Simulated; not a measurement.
Consider AgRhO2 (space group R-3m, No. 166; a = 3.1060 Å, c = 18.8523 Å (hexagonal axes); a model cell, its experimental status unchecked).

(Cell as relaxed with PBE.)

Levels (PAW): PBE (420 eV, no SOC); PBEsol (420 eV, no SOC).

Each level relaxes its own structure.

```tsv
base	PBE	PBEsol
volume per atom	13.13 Å³	12.50 Å³
lattice parameter a	3.106 Å	3.054 Å
band gap	0.45 eV	0.42 eV
```

Now apply this change: a hydrostatic pressure of 30 GPa.

```tsv
quantity	PBE	PBEsol
band gap	0.58 eV	___
shift of the gap caused by the change	+0.13 eV	___
shortest interatomic distance	1.985 Å	___
smallest direct gap	0.76 eV	___
```

Q: Predict the PBEsol column.

A: 
- band gap, PBEsol: 0.54 eV
- shift of the gap caused by the change, PBEsol: +0.12 eV
- shortest interatomic distance, PBEsol: 1.965 Å
- smallest direct gap, PBEsol: 0.74 eV

PBE's band gap lies 0.033 eV above PBEsol's; PBE's shortest interatomic distance lies 0.0191 Å above PBEsol's (1.0 %); PBE's smallest direct gap lies 0.02 eV above PBEsol's. Neither level is exact; PBEsol is the comparison here, not a measurement.

Load acts through the strain it causes; cell and atoms are relaxed under it. No phonon test of stability was made. Competing high-pressure phases were not computed.
